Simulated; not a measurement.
Start of a relaxation of Cu-slab on TiN(111), N-ended-slab (a run towards one local minimum of the spacing) (layers strained to one cell):

```
CELL_PARAMETERS angstrom
      5.23937     0.00000     0.00000
     -2.61969     4.53743     0.00000
      0.00000     0.00000    33.10400
ATOMIC_POSITIONS crystal
  N  0.33333 0.33333 0.27187
  N  0.66667 0.00000 0.27187
  N  0.00000 0.66667 0.27187
  Ti 0.33333 0.00000 0.30867
  Ti 0.66667 0.66667 0.30867
  Ti 0.00000 0.33333 0.30867
  N  0.00000 0.00000 0.34547
  N  0.33333 0.66667 0.34547
  N  0.66667 0.33333 0.34547
  Ti 0.33333 0.33333 0.38227
  Ti 0.66667 0.00000 0.38227
  Ti 0.00000 0.66667 0.38227
  N  0.33333 0.00000 0.41907
  N  0.66667 0.66667 0.41907
  N  0.00000 0.33333 0.41907
  Ti 0.00000 0.00000 0.45587
  Ti 0.33333 0.66667 0.45587
  Ti 0.66667 0.33333 0.45587
  N  0.33333 0.33333 0.49267
  N  0.66667 0.00000 0.49267
  N  0.00000 0.66667 0.49267
  Cu 0.33333 0.16667 0.54134
  Cu 0.33333 0.66667 0.54134
  Cu 0.83333 0.16667 0.54134
  Cu 0.83333 0.66667 0.54134
  Cu 0.16667 0.83333 0.60360
  Cu 0.16667 0.33333 0.60360
  Cu 0.66667 0.83333 0.60360
  Cu 0.66667 0.33333 0.60360
  Cu 0.00000 0.00000 0.66586
  Cu 0.00000 0.50000 0.66586
  Cu 0.50000 0.00000 0.66586
  Cu 0.50000 0.50000 0.66586
  Cu 0.33333 0.16667 0.72812
  Cu 0.33333 0.66667 0.72812
  Cu 0.83333 0.16667 0.72812
  Cu 0.83333 0.66667 0.72812
```

These are PBE+D3(BJ) (plane waves to 420 eV, PAW) values and carry that method's errors. Scalar-relativistic, without spin–orbit coupling; the runs are not spin-polarised. Its k-point mesh 7×7×1, Fermi–Dirac width 0.05 eV. A dipole correction is on.

Held fixed: the whole cell; x and y of atoms 30, 31, 32, 33, 34, 35, 36, 37 are held; free forces relaxed under 0.02 eV/Å.

Problem. What does it relax into, and how much energy is released?

Solution. The energy falls by 5.375 eV, and the end has space group P3, which the start had and the run cannot lower; the largest move of an atom within the cell is 0.331 Å (N1).

```
CELL_PARAMETERS angstrom
      5.23937     0.00000     0.00000
     -2.61969     4.53743     0.00000
      0.00000     0.00000    33.10400
ATOMIC_POSITIONS crystal
  N  0.33332 0.33323 0.28186
  N  0.66677 0.00009 0.28186
  N  0.99991 0.66668 0.28186
  Ti 0.33337 0.99961 0.30465
  Ti 0.66623 0.66663 0.30465
  Ti 0.00039 0.33377 0.30465
  N  0.00000 0.00000 0.35051
  N  0.33333 0.66667 0.35046
  N  0.66667 0.33333 0.35049
  Ti 0.33334 0.33216 0.38413
  Ti 0.66784 0.00119 0.38413
  Ti 0.99881 0.66666 0.38413
  N  0.33328 0.00195 0.42060
  N  0.66868 0.66672 0.42060
  N  0.99805 0.33132 0.42060
  Ti 0.00000 0.00000 0.46165
  Ti 0.33333 0.66667 0.45798
  Ti 0.66667 0.33333 0.46164
  N  0.33344 0.34164 0.48943
  N  0.65836 0.99180 0.48943
  N  0.00820 0.66656 0.48943
  Cu 0.33354 0.18369 0.54207
  Cu 0.33333 0.66667 0.53959
  Cu 0.81631 0.14985 0.54207
  Cu 0.85015 0.66646 0.54207
  Cu 0.17501 0.83933 0.60146
  Cu 0.16067 0.33567 0.60146
  Cu 0.66433 0.82499 0.60146
  Cu 0.66667 0.33333 0.60202
  Cu 0.00000 0.00000 0.66174
  Cu 0.00000 0.50000 0.66201
  Cu 0.50000 0.00000 0.66201
  Cu 0.50000 0.50000 0.66201
  Cu 0.33333 0.16667 0.72211
  Cu 0.33333 0.66667 0.72226
  Cu 0.83333 0.16667 0.72211
  Cu 0.83333 0.66667 0.72211
```
